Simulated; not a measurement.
## BP, response to strain

Base system: BP in the zinc blende structure (space group F-43m, No. 216; a = 4.537 Å). Axes: x, y, z lie along the cube axes.

Strains are applied to the cell and any free atomic positions relax.

The values are results of Kohn–Sham DFT with the r2SCAN functional, run with PAW and 500 eV plane waves, no spin-orbit coupling, not measurements.

Notes on the quantities. hole mass: degenerate bands, along [100]; energy relative to the base: free energy F.

| change | hole mass | gap character | energy relative to the base | electron mass |
|---|---|---|---|---|
| base | 0.24, 0.24, 0.32 mₑ (at Γ) | indirect, Γ → Γ–X (83 % along) | 0 meV/atom | 1.3 mₑ along k, 0.22 mₑ across (off the special points) |
| isotropic strain −4.73 % | 0.23, 0.23, 0.39 mₑ (at Γ) | – | +142 meV/atom | 2.5 mₑ along k, 0.22 mₑ across (off the special points) |
| isotropic strain +2.52 % | 0.25, 0.25, 0.28 mₑ (at Γ) | indirect, Γ → Γ–X (83 % along) | +33 meV/atom | 1.2 mₑ along k, 0.22 mₑ across (off the special points) |
| uniaxial strain ε_xx = −2.66 % | 0.34 mₑ along x, 0.22 mₑ across (at Γ) | indirect, Γ → k = (0, 0.417, 0.417) in the run's primitive reciprocal basis | +9.5 meV/atom | 1.2 mₑ along k, 0.22 mₑ across (off the special points) |
| uniaxial strain ε_xx = −0.44 % | 0.32 mₑ along x, 0.24 mₑ across (at Γ) | indirect, Γ → k = (0, 0.417, 0.417) in the run's primitive reciprocal basis | +0.3 meV/atom | 1.3 mₑ along k, 0.22 mₑ across (off the special points) |
| tensor shear ε_xy = −1.46 % | – | indirect, Γ → Γ–X (89 % along) | +6.1 meV/atom | – |

Effective masses come from finite differences of ±0.01 Å⁻¹. Along k means along the line from Γ to the band edge. Stability against distortions was not tested. k-point labels follow each cell's own Brillouin zone.
